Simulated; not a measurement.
Base system: NiO in the rock salt structure (space group Fm-3m, No. 225; a = 4.217 Å; ferromagnetic).

(Cell as relaxed with PBE.)

Levels (PAW, earlier PAW set): PBE (420 eV, no spin-orbit coupling); PBEsol (420 eV, spin-orbit coupling left out).

Each level relaxes its own structure.

```csv
base,PBE,PBEsol
volume per atom,9.38 Å³,8.72 Å³
lattice parameter a,7.970 bohr,7.780 bohr
band gap,zero,zero
largest site moment,1.46 μB,1.04 μB
```

Now apply this change: every Ni is replaced by H, then cell and atoms are relaxed.

| quantity | PBE | PBEsol |
|---|---|---|
| largest site moment | 0.91 μB | [?] |
| band gap | zero | [?] |
| volume per atom | 5.27 Å³ | [?] |
| magnetic state | ferromagnetic | [?] |

Q: Given the PBE results, estimate those of PBEsol.

A: 
- largest site moment, PBEsol: 0.89 μB
- band gap, PBEsol: zero
- volume per atom, PBEsol: 5.04 Å³
- magnetic state, PBEsol: ferromagnetic

PBE's volume per atom lies 0.237 Å³ above PBEsol's (4.7 %); the two agree on the band gap and magnetic state. Neither level is exact; PBEsol is the comparison here, not a measurement.

Whether these cells are dynamically stable was not tested. As relaxed here, HO is a hypothetical phase, not in the database extracts checked. No Hubbard U is applied and the magnetic state is the run's own (NiO ferromagnetic); other magnetic orders, which need larger cells, were not tried and can change the gap. In its common phase, real NiO is an antiferromagnetic insulator at low temperature.
